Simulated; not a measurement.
H on the 1x1 (111) surface of rock-salt TiN (cut with top plane Ti), one in a 1x1 cell, energies for each (7.8 Å²). Energies are against ½ H2(g), without zero-point or thermal terms; each row is named by its start.

Host crystal: rock-salt TiN, a metal or without a clear band gap (PBE).

These are PBE (plane waves to 420 eV, PAW) values and carry that method's errors.

Slab: 8 atoms, 7.2 Å thick at the start under the adsorbate (thin: gaps and levels are the slab's own); k 10x10x1, smearing 0.1 eV, dipole-corrected; 3 atoms held, the rest relaxed; each run with such symmetry as its start has; no spin, no spin-orbit, no U, no dispersion correction.

A negative adsorption energy means that the adsorbate is more stable on the surface than in its reference. Starts that drift may end in the same place. Heights count from the host atoms within 0.3 Å of the top one.

| starting site | E_ads (eV) | height (Å) | nearest host atom (Å) | bonded to | Δ work function (eV) | lateral drift (Å) |
|---|---|---|---|---|---|---|
| top Ti | 0.39 | 1.73 | Ti 1.73 | Ti | 2.35 | 0.0 |
| over N at depth 1.1 Å | -0.97 | 1.12 | Ti 2.07 | 3 Ti | -0.25 | 0.0 |
| hollow Ti-Ti-Ti over Ti at depth 2.3 Å | -1.29 | 0.99 | Ti 1.99 | 3 Ti | -0.48 | 0.0 |
| bridge Ti-Ti (span 3.0 Å) | -1.29 | 0.99 | Ti 1.99 | 3 Ti | -0.48 | 0.9 |
